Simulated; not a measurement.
Take PbI2 in the CdI2 type structure (space group P-3m1, No. 164; a = 4.439 Å, c = 6.741 Å; layered) as the base.

One thing is altered: a free-standing slab of 1 layer (3 atoms, 3 a layer) is cut normal to the stacking axis, with 15 Å of vacuum and the in-plane cell relaxed.

Levels (PAW): PBEsol-D3(BJ) (420 eV, scalar-relativistic without spin-orbit coupling); r2SCAN (500 eV, scalar-relativistic without spin-orbit coupling).

The geometry is relaxed with PBEsol-D3(BJ).

| Quantity | Value |
|---|---|
| PBEsol-D3(BJ) band gap | 2.52 eV |
| PBEsol-D3(BJ) electron mass | 0.24 mₑ (at Γ) |
| PBEsol-D3(BJ) smallest direct gap | 2.88 eV |

With r2SCAN at the same geometry, the band gap goes up by 0.52 eV (2.52 eV → 3.04 eV); the electron mass (in plane) goes from 0.24 mₑ (at Γ) to 0.26 mₑ (at Γ); the smallest direct gap goes up by 0.51 eV (2.88 eV → 3.39 eV).

Single points use the geometry relaxed with PBEsol-D3(BJ). With I and Pb present, leaving out spin-orbit coupling can change the band edges. Masses are band curvatures over ±0.01 Å⁻¹ around the edge. No phonon test of stability was made.
